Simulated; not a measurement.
The parent structure is Mo in the bcc (W type) structure (space group Im-3m, No. 229; a = 3.1611 Å; relaxed with 0.1 eV smearing). Axes: x, y, z lie along the cube axes.

(Cell as relaxed with PBE.)

Levels (PAW): PBE (420 eV, spin-orbit coupling left out); r2SCAN (500 eV, spin-orbit coupling left out).

Each level relaxes its own structure.

| base | PBE | r2SCAN |
|---|---|---|
| volume per atom | 15.79 Å³ | 15.64 Å³ |
| lattice parameter a | 3.161 Å | 3.151 Å |
| band gap | zero | zero |

Perturbation: the symmetric strain tensor [0.0161 0.0140 0.0143; 0.0140 0.0182 -0.0036; 0.0143 -0.0036 0.0017], atoms relaxed at fixed cell.

```json
[
 {"quantity": "shortest interatomic distance", "PBE": "2.713 Å", "r2SCAN": "?"},
 {"quantity": "stress (xx, yy, zz, yz, xz, xy; compression positive)", "PBE": "(-9.4, -9.9, -5.5, 0.8, -2.5, -2.5) GPa", "r2SCAN": "?"},
 {"quantity": "energy relative to the base (free energy F)", "PBE": "+25 meV/atom", "r2SCAN": "?"}
]
```

Task: Given the PBE results, estimate those of r2SCAN.

Result: 
- shortest interatomic distance, r2SCAN: 2.704 Å
- stress (xx, yy, zz, yz, xz, xy; compression positive), r2SCAN: (-9.9, -10.5, -5.6, 0.9, -2.6, -2.7) GPa
- energy relative to the base (free energy F), r2SCAN: +26 meV/atom

PBE's shortest interatomic distance lies 0.009 Å above r2SCAN's (0.3 %); PBE's energy relative to the base lies 1.2 meV/atom below r2SCAN's. Neither level is exact; r2SCAN is the comparison here, not a measurement.

Whether these cells are dynamically stable was not tested. The final runs are not spin-polarised.
